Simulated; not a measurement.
**What pressure 7.5 GPa does to NaFeAs**

Consider NaFeAs (space group P4/nmm, No. 129; a = 3.8624 Å, c = 6.8562 Å; non-magnetic; a cell from a computed database, its experimental status unchecked).

The change: a hydrostatic pressure of 7.5 GPa.

All numbers come from PBEsol, no SOC. k-mesh 12×12×7 (Γ-centred); smearing 0.05 eV (Fermi–Dirac).

```json
[
 {"quantity": "volume per atom", "base": "17.05 Å³", "changed": "15.36 Å³", "shift": "-1.685 Å³"},
 {"quantity": "density", "base": "4.99 g/cm³", "changed": "5.54 g/cm³", "shift": "+0.55 g/cm³"},
 {"quantity": "lattice parameter a", "base": "3.862 Å", "changed": "3.769 Å", "shift": "-0.0939 Å"},
 {"quantity": "c/a ratio", "base": "1.775", "changed": "1.722", "shift": "-0.053"},
 {"quantity": "enthalpy H = E + PV relative to the base's energy", "base": "–", "changed": "+0.75 eV/atom", "shift": "–"},
 {"quantity": "band gap", "base": "zero", "changed": "zero", "shift": "–"}
]
```

Cost of the whole job for the changed cell (relaxation, final SCF and bands): roughly 3 core-minutes.

Load acts through the strain it causes; cell and atoms are relaxed under it. Whether these cells are dynamically stable was not tested. Competing high-pressure phases were not computed. Seeded moments were not kept for the base. All final runs are without spin polarisation. NaFeAs has a high density of states at the Fermi level and may be magnetic at this level.
